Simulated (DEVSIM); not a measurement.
System: abrupt CdTe p-n junction, at 300 K.

```tsv
layer (left to right)	material	thickness (μm)	Nd (cm⁻³)	Na (cm⁻³)	τn (s)	τp (s)
1	CdTe	1.80	-	2.4e17	3.4e-9	3.4e-9
2	CdTe	120	2.2e14	-	3.4e-9	3.4e-9
```

Left contact: ohmic. Right contact: ohmic. Voltage is applied to the left contact. Recombination: SRH at mid-gap, radiative. Mobility is constant in doping.

This is a model device: material constants are rounded textbook-type values typed into the input, and sizes, dopings and lifetimes were drawn at random. Values at 300 K.

```csv
parameter,CdTe
gap (eV),1.5
affinity (eV),4.28
permittivity,10.2
Nc (cm⁻³),8e17
Nv (cm⁻³),1.8e19
μn (cm²/Vs),1000
μp (cm²/Vs),80
B (cm³/s),1e-10
```

Model (solved in DEVSIM): 1D drift-diffusion, Boltzmann statistics, complete ionisation; no tunnelling, impact ionisation, image-force lowering or self-heating.

### Question
Give the dark forward current.

### Answer

```
V (V)  J (A/cm²)
-----  ---------
0.05     5.7e-10
0.15      5.8e-9
0.25      4.4e-8
0.35      3.3e-7
0.45      2.5e-6
0.55      2.0e-5
0.65     0.00016
0.75      0.0014
0.85       0.014
0.95       0.091
1.05        0.27
1.15        0.49
1.25        0.74
1.35         1.0
1.45         1.3
1.55         1.5
1.65         1.8
1.75         2.1
1.85         2.4
1.95         2.7
```
